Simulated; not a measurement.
An unnamed-code run: non-magnetic CuNi3N in its 5-atom cell, the final run after a relaxation in a 10-atom cell (↑↑↑↓↓↓ start on Ni, q = (0, 1/2, 1/2)) lost its moments; unnamed-code PBEsol, spin-orbit coupling left out.

Input:

Unnamed-code input:
```yaml
crystal:
  lattice:
    - [3.684317299, 0, 0]
    - [0, 3.684317299, 0]
    - [0, 0, 3.684317299]
  atoms:
    - { symbol: Cu, position: [0, 0, 0] }
    - { symbol: Ni, position: [0.5, 0.5, 0] }
    - { symbol: Ni, position: [0.5, 0, 0.5] }
    - { symbol: Ni, position: [0, 0.5, 0.5] }
    - { symbol: N, position: [0.5, 0.5, 0.5] }
basis: { ecutwfc: 420, ecutrho_ratio: 4, xc_grid: 2, fft_grid_basis: typed }
kpoints: { mp_grid: { grid: [13, 13, 13] } }
hamiltonian:
  xc: pbesol
  dispersion: none
  pseudopotentials: { kind: paw }
scf: { occupations: { method: fermi_dirac, width: 0.05 }, convergence: { dr2_threshold: 0.0000000005 } }
output: { forces: true, stress: true }
checkpoint: { write: state.ck, write_every: 1000 }
```

Output:

```
WARN dft: RAYON_NUM_THREADS=2 ignored (pool sized by the plan → 2); use --threads N
Pseudopotentials: kind: paw
Pseudopotential: Cu, paw, valence charge 19
Pseudopotential: Ni, paw, valence charge 18
Pseudopotential: N, paw, valence charge 5
Functional definition: PBEsol
Crystal: 5 atoms, lattice volume = 50.012 Å³
Basis set: ecut = 420 eV, 949 PW (Γ), exchange–correlation on 50×50×50 points (8 copies of the dense FFT grid, shifted against one another)
Bands: 45, of which v1, the nominal top of the filled ones, is band 39 counted from 1 (38 counted from 0)
Symmetry: 48 space group operations
Space group: Pm-3m (ITA 221), of the structure as read, at distance tolerance 3.7e-5 Å
k-points: 84 of 2197
PAW frozen core: Cu, regenerated for the run's functional, and the local potential with it
PAW frozen core: Ni, regenerated for the run's functional, and the local potential with it
PAW frozen core: N, regenerated for the run's functional, and the local potential with it
Initial density: superposition of atomic densities (neutral atoms: chi_scale 0, normalization atom), corrected by the library's trained network
Initial wavefunctions: pseudopotential atomic-orbital guess
Eigensolver: davidson
Functional: x = pbesol(κ = 0.804, μ = 0.12345679012345678), c = pbesol(β = 0.046)
SCF iter   1: F=—  HF=-24382.569446 eV  |F-HF|=—  |Δ(HF+E_count)|=         —  Δρ=2.72e-2  dr2=3.01e-1  ethr=1.77e-3  ⟨swp⟩=6.0  Hψ=11673  notcnv=0  defer=14
all-band conjugate gradients solve this SCF's bands
preconditioner: auto → Kerker (q_TF=auto, 2.938 Å⁻¹)
SCF iter   2: F=—  HF=-24382.519910 eV  |F-HF|=—  |Δ(HF+E_count)|=   4.95e-2  Δρ=8.11e-3  dr2=5.27e-2  ethr=3.86e-4  ⟨swp⟩=3.1  Hψ=7351  notcnv=0  defer=71
SCF iter   3: F=—  HF=-24382.510372 eV  |F-HF|=—  |Δ(HF+E_count)|=   9.54e-3  Δρ=2.93e-3  dr2=9.48e-3  ethr=6.76e-5  ⟨swp⟩=2.0  Hψ=4587  notcnv=0  defer=71
SCF iter   4: F=—  HF=-24382.508307 eV  |F-HF|=—  |Δ(HF+E_count)|=   2.06e-3  Δρ=1.42e-3  dr2=1.48e-3  ethr=1.22e-5  ⟨swp⟩=2.0  Hψ=5830  notcnv=0  defer=71
SCF iter   5: F=—  HF=-24382.508075 eV  |F-HF|=—  |Δ(HF+E_count)|=   2.32e-4  Δρ=1.11e-3  dr2=3.52e-4  ethr=1.90e-6  ⟨swp⟩=2.0  Hψ=5609  notcnv=0  defer=71
SCF iter   6: F=—  HF=-24382.507973 eV  |F-HF|=—  |Δ(HF+E_count)|=   1.03e-4  Δρ=1.35e-4  dr2=1.47e-5  ethr=4.51e-7  ⟨swp⟩=2.0  Hψ=5103  notcnv=0  defer=71
SCF iter   7: F=—  HF=-24382.507891 eV  |F-HF|=—  |Δ(HF+E_count)|=   8.13e-5  Δρ=5.82e-5  dr2=2.31e-6  ethr=1.89e-8  ⟨swp⟩=2.1  Hψ=5411  notcnv=0  defer=71
SCF iter   8: F=—  HF=-24382.507897 eV  |F-HF|=—  |Δ(HF+E_count)|=   5.28e-6  Δρ=1.91e-5  dr2=1.58e-7  ethr=2.96e-9  ⟨swp⟩=2.5  Hψ=5935  notcnv=0  defer=71
SCF iter   9: F=—  HF=-24382.507897 eV  |F-HF|=—  |Δ(HF+E_count)|=   1.22e-8  Δρ=4.13e-6  dr2=5.70e-9  ethr=2.02e-10  ⟨swp⟩=2.0  Hψ=5164  notcnv=0  defer=71
SCF iter  10: F=—  HF=-24382.507897 eV  |F-HF|=—  |Δ(HF+E_count)|=  3.13e-10  Δρ=2.35e-6  dr2=2.30e-9  ethr=7.31e-12  ⟨swp⟩=2.0  Hψ=6872  notcnv=0  defer=71
SCF iter  11: F=-24382.507897 eV  HF=-24382.507897 eV  |F-HF|=1.82e-10  |Δ(HF+E_count)|=  3.06e-10  Δρ=1.02e-6  dr2=2.56e-10  ethr=1.00e-12  ⟨swp⟩=3.4  Hψ=16237  notcnv=0
SCF 1 converged in 11 iterations: F = -24382.507897 eV  dr2 = 2.56e-10
SCF converged after 11 iterations
Free energy (F): -24382.507897 eV
Harris-Foulkes:  -24382.507897 eV  (|F-HF|=1.82e-10)
Internal energy: -24382.463633 eV  (E = F + TS)
E sigma→0 (E₀):  -24382.485765 eV
Entropy (-TS):   -0.044264 eV (-8.853 meV/atom)
Fermi energy:    17.188065 eV
--- Per-component energies (eV) ---
  E_band       = -1214.515289
  E_kinetic    = 1283.317445
  E_local      = -14925.746921  (includes V_loc(G=0)·N_el)
  E_nonlocal   = 2359.775747
  E_hartree    = 6321.209272
  E_xc         = -401.818192
  E_vxc        = -519.245879  (∫ρ·V_xc dr)
  E_paw        = -6542.627983  (= ΣΔE_a)
  E_vpaw       = -2055.034036  (= ΣTr[D̂ρ^β])
  E_aug_tail   = 0.001934  (compensation charges beyond the density's cutoff)
  E_ewald      = -12477.401102
  E_core_change = 0.826168  (= ΣΔE_core)
  E_smearing   = -0.044264  (= −TS)
  E_closure    = -0.000000  (closes the sum)
  Σ components = -24382.507897   (vs F -24382.507897, Δ=0.00e0)
  [band-id]    e_kinetic+e_local+e_nonlocal+2·e_hartree+e_vxc+e_vpaw+e_augmentation_tail = -1214.513167   (vs E_band -1214.515289, Δ=2.12e-3)
--- Forces (eV/Å), atoms counted from 1 ---
  atom   1  Cu     0.00000000     0.00000000     0.00000000
  atom   2  Ni    -0.00000000    -0.00000000     0.00000000
  atom   3  Ni    -0.00000000    -0.00000000    -0.00000000
  atom   4  Ni     0.00000000    -0.00000000     0.00000000
  atom   5  N      0.00000000    -0.00000000     0.00000000
  max |Σ_I F_I| component: 9.31e-29 eV/Å
--- Stress (GPa, compression-positive) ---
       -0.001634      -0.000000       0.000000
        0.000000      -0.001634      -0.000000
        0.000000      -0.000000      -0.001634
  P = ⅓ Tr σ = -0.0016 GPa (-0.016 kbar)
  The stress holds the Pulay correction. Without it, at fixed plane waves, as pw.x and ABINIT print it: P = -0.3045 GPa
  The stress includes an estimate of the error left by incomplete SCF convergence (largest component -0.0007 GPa).
--- Band table ---
  band table: none
```

Whether these cells are dynamically stable was not tested. Seeded moments were not kept for ↑↑↑↓↓↓ start, q = (0, 1/2, 1/2), 10 atoms. The final runs are not spin-polarised. The cell was made from CuNi₃N in the anti-perovskite structure (space group Pm-3m, No. 221; non-magnetic; a cell from a computed database, its experimental status unchecked) by this change: ↑↑↑↓↓↓ start, q = (0, 1/2, 1/2), 10 atoms. With the moments gone, it was reduced to the 5-atom cell of the input above.
